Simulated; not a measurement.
Consider the following.

```xyz
2
Lattice="-0.0282 2.9635 2.9635 2.9635 -0.0282 2.9635 2.9354 2.9354 0.0000" Properties=species:S:1:pos:R:3 pbc="T T T"
S      4.4031     4.4031     4.4337
Cd     0.0000     0.0000     0.0116
```

No spin polarisation.

The values are results of an electronic-structure code, PBE, PAW, cutoff 420 eV, scalar-relativistic without spin-orbit coupling, earlier PAW set, not measurements. Settings: 10×10×10 k-points, 0.05 eV Fermi–Dirac smearing.

Predict the stress and valence-band top at Γ.

The stress (xx, yy, zz, yz, xz, xy; compression positive) is (0.00, 0.00, 0.00, 0.00, 0.00, 0.49) GPa and the valence-band top at Γ (three highest levels, from the VBM) comes out as 0.00, -0.04, -0.07 eV.

The levels and masses belong to the bands next to the band gap. The cells carry an imposed strain or load. No phonon test of stability was made. The cell was made from CdS in the zinc blende structure (space group F-43m, No. 216) by this change: tensor shear ε_xy = −0.95 %.
